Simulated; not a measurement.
The reference is Ta in the bcc (W type) structure (space group Im-3m, No. 229; a = 3.2819 Å).

The other end (x = 1) is Re in the bcc (W type) structure (space group Im-3m, No. 229; a model cell, its experimental status unchecked): 14.68 Å³/atom, gap zero; this end may not be an ambient phase.

Calculations: PBEsol (PAW, no spin-orbit coupling), earlier PAW set.

Before the change:

| Item | Result |
|---|---|
| Volume per atom | 17.67 Å³ |

Now apply this change: Re replaces 75.0 % of the Ta, ordered in a cell of 4 atoms (starting symmetry P4/mmm) and fully relaxed.

Tabulated Pauling electronegativity and covalent radius: Ta 1.50, 1.70 Å; Re 1.90, 1.51 Å.

Starting cell:

```yaml
crystal:
  lattice:
    - [0.00000, 0.00000, -3.13679]
    - [-3.13679, -3.13679, 0.00000]
    - [-3.13679, 3.13679, 0.00000]
  atoms:
    - { symbol: Re, position: [0.00000, 0.00000, 0.00000] }
    - { symbol: Re, position: [0.50000, 0.50000, 0.00000] }
    - { symbol: Re, position: [0.50000, 0.00000, 0.50000] }
    - { symbol: Ta, position: [0.00000, 0.50000, 0.50000] }
```

**Question.** Predict the new volume per atom and mixing energy.

**Answer.** The volume per atom falls by 2.40 Å³ (17.67 Å³ → 15.27 Å³); the mixing energy is -0.26 eV/atom (to 0.01 eV only: unlike meshes or grids) (against an end that may be hypothetical).

These are small ordered cells, not random alloys; other orderings at the same x differ. Stability against distortions was not tested. The final runs are not spin-polarised. This is not the structure that Re has at room temperature and ambient pressure.
